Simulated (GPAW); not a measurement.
Worked example: self-consistent single point of black phosphorus (4 atoms in the cell; Cmce, lowered to Cm by one displaced atom) in GPAW.

Method: PBE, GPAW PAW datasets PBE (gpaw-data 1.0.1) (plane waves; GPAW).

The change in words: 1 x 1 x 1 supercell, one P atom moved by 0.02 angstrom along z. Reference geometry:
```
P
1.0
    1.64672    -5.21380     0.00000
    1.64672     5.21380     0.00000
    0.00000     0.00000     4.35810
P
4
Direct
  0.10170   0.89830   0.91940
  0.39830   0.60170   0.41940
  0.60170   0.39830   0.58060
  0.89830   0.10170   0.08060
```

Reference input (self-consistent single point, DFT PBE, plane waves, GPAW PAW datasets PBE (gpaw-data 1.0.1)): mode = pw; ecut = 550 eV; xc = PBE; kpts = 4 4 3; mesh shift (steps) = 0 0 0; occupations.name = fermi-dirac; occupations.width = 0.05 eV; nbands = -8; convergence.density = 1e-05 e/electron; convergence.energy = 1e-05 eV/electron; convergence.bands = -6; symmetry.symmorphic = false. This run's input differs from it in these lines:

```diff
@@ -9,3 +9,3 @@
               scaled_positions=[[0.101700, 0.898300, 0.919400],
-                                [0.398300, 0.601700, 0.419400],
+                                [0.398300, 0.601700, 0.423989],
                                 [0.601700, 0.398300, 0.580600],
```

The program printed (abridged):

```
     iter     time        total  log10-change:
                         energy   eigst   dens
iter:   1 --:--:--   -21.194207   +0.50
iter:   2 --:--:--   -21.252020   -0.93  -1.00
iter:   3 --:--:--   -21.189187   -1.92  -1.02
iter:   4 --:--:--   -21.168235   -2.20  -1.20
iter:   5 --:--:--   -21.160790   -3.30  -1.89
iter:   6 --:--:--   -21.160614   -4.09  -2.37
iter:   7 --:--:--   -21.160778c  -3.88  -2.58
iter:   8 --:--:--   -21.160365   -4.15  -2.51
iter:   9 --:--:--   -21.160269   -5.19  -2.80
iter:  10 --:--:--   -21.160185c  -5.12  -2.97
iter:  11 --:--:--   -21.160186c  -6.77  -3.72
iter:  12 --:--:--   -21.160187c  -6.85  -3.72
iter:  13 --:--:--   -21.160187c  -6.40  -3.76
iter:  14 --:--:--   -21.160186c  -7.09  -3.81
iter:  15 --:--:--   -21.160187c  -7.12  -4.02
iter:  16 --:--:--   -21.160186c  -7.46c -4.02
iter:  17 --:--:--   -21.160186c  -8.24c -4.30
iter:  18 --:--:--   -21.160186c  -8.56c -4.68
iter:  19 --:--:--   -21.160186c -10.04c -5.08c
Converged after 19 iterations.

Dipole moment: (0.000000, 0.003396, 0.010680) |e|*Ang

Energy contributions relative to reference atoms: (reference = -37211.654635)

Kinetic:        +26.701940
Potential:      -24.664627
External:        +0.000000
XC:             -23.098640
Entropy (-ST):   -0.001116
Local:           -0.098302
SIC:             +0.000000
--------------------------
Free energy:    -21.160744
Extrapolated:   -21.160186

Showing only first 2 kpts
 Kpt  Band  Eigenvalues  Occupancy
  0     8      4.32782    2.00000
  0     9      5.42403    2.00000
  0    10      7.58975    0.00000
  0    11      7.98578    0.00000

  1     8      4.08860    2.00000
  1     9      6.16941    2.00000
  1    10      8.07109    0.00000
  1    11      8.40126    0.00000

Fermi level: 6.91125

Gap: 0.360 eV
Transition (v -> c):
   [... lines left out ...]
Energy (eV): -21.160186

Forces in eV/Ang:
  0 P     0.00000   -0.28817    0.16209
  1 P     0.00000    0.28359   -0.13405
  2 P     0.00000   -0.28301   -0.10980
  3 P     0.00000    0.28798    0.08176

Stress tensor:
    -0.029442     0.000000    -0.000000
     0.000000    -0.027791     0.001434
    -0.000000     0.001434    -0.011992
Stress (GPa, Voigt): [-4.7172 -4.4526 -1.9213  0.2297 -0.      0.    ]
```

The run converged in 19 iterations. GPAW prints stress with tension positive. Against the reference run the free energy hardly moves (within 1 meV/atom), the pressure goes from 3.93 to 3.70 GPa, the largest force goes from 0.294 to 0.331 eV/Å and the gap on the mesh goes from 0.373 to 0.360 eV.

The starting cell has typed, rounded lattice constants, without a prior relaxation at this level. Its lattice was rescaled by up to half a per cent. For this run, on top of that: 1 x 1 x 1 supercell, one P atom moved by 0.02 angstrom along z. With a pressure of about 4 GPa the cell is away from its equilibrium volume at this level.

Cost on one core of a shared machine: roughly 40 s.
